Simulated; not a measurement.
Cost and result by functional for the adsorption energy of F on the 1x1 (001) (indexed on the two-atom tetragonal cell) surface of TiAl (cut with top plane Ti), one in a 2x2 cell, started at the site 'hollow Ti-Ti-Ti-Ti over Al at depth 1.9 Å', in the program (plane waves, PAW). Single points on the PBE structure, on one kind of machine; costs are rough ratios of the slab run's core time (references not counted) to the cheapest single point. r2SCAN's cost holds its higher cutoff (500 against 420 eV). The yardstick is r2SCAN, the highest level run here, not a measurement.

Slab: 21 atoms, 7.9 Å thick at the start under the adsorbate (thin: gaps and levels are the slab's own); k 5x5x1, smearing 0.1 eV, dipole-corrected; 8 atoms held, the rest relaxed; start symmetry kept, larger cells not searched; no spin, no spin-orbit, no U, no dispersion correction. At the end it is bonded to 4 Ti. In PBE this state lies 0.07 eV over the lowest of the starts that converged ('bridge Ti-Ti (span 2.8 Å)'). These notes are the PBE run's. Adsorption energies are against ½ F2(g). A negative adsorption energy means that the adsorbate is more stable on the surface than in its reference.

```json
[
 {"functional": "RPBE", "relative cost": "1", "adsorption energy (eV)": "-4.76", "less r2SCAN (eV)": "0.63"},
 {"functional": "r2SCAN", "relative cost": "2", "adsorption energy (eV)": "-5.39", "less r2SCAN (eV)": "0.00"},
 {"functional": "PBE (the relaxed run's value)", "relative cost": "–", "adsorption energy (eV)": "-4.93", "less r2SCAN (eV)": "0.46"}
]
```

Of the other levels, PBE lies closest to r2SCAN (0.46 eV) and RPBE furthest (0.63 eV). Differences are of unrounded values. Closeness to the yardstick is no proof of accuracy.

The program is a first-principles code.
